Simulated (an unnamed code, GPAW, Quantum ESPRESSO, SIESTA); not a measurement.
Rb₃Ba (Fm-3m, 4 atoms in the cell) computed with different codes at matched settings

Relaxation of cell and atoms.

```
Rb3Ba
1.0
    0.00000     5.46259     5.46259
    5.46259     0.00000     5.46259
    5.46259     5.46259     0.00000
Rb Ba
3 1
Direct
  0.25000   0.25000   0.25000
  0.75000   0.75000   0.75000
  0.50000   0.50000   0.50000
  0.00000   0.00000   0.00000
```

Shared settings, as the unnamed code writes them: kpoints.mp_grid.grid = 4 4 4; scf.occupations.method = fermi_dirac; scf.occupations.width = 0.05 eV. Potentials and cutoffs stand in the table.

| code | model | final volume (Å³/atom) | cutoff |
|---|---|---|---|
| SIESTA | GGA PBEsol, numerical atomic orbitals DZP, PseudoDojo PBEsol standard norm-conserving potentials (rewritten from UPF to PSML) | 89.52 | grid 300 Ry |
| Quantum ESPRESSO | PBEsol, PseudoDojo standard norm-conserving (PBESOL) pseudopotentials | 80.01 | 60 Ry |
| unnamed code | PBEsol, PAW files made with PBE | 79.09 | 420 eV |
| GPAW | PBEsol, GPAW PAW datasets PBEsol (made by gpaw-setup) | 78.89 | 600 eV |

The spread over the programs that give each value: final volume within 10.63 Å³/atom.

SIESTA uses small atom-centred bases, whose incompleteness enters pressures, forces and empty levels differently from a plane-wave cutoff. The programs treat the finite-basis stress differently while the cell relaxes: the unnamed code adds an estimate of it. The relaxations also stopped at different residual pressures: about −0.04 GPa in Quantum ESPRESSO and −0.03 GPa in SIESTA, but under 0.01 GPa in size in the unnamed code and GPAW. In so soft a metal this visibly enlarges the volume, so the small difference between Quantum ESPRESSO and the two PAW codes may come from the stopping point alone. SIESTA's much larger volume doesn't.

The starting cell comes from a database of computed structures (which also holds hypothetical and non-ambient phases and stackings), without a prior relaxation at this level. Its lattice was rescaled by a random factor within 2.5 % of one.

Keys are those of the unnamed code.
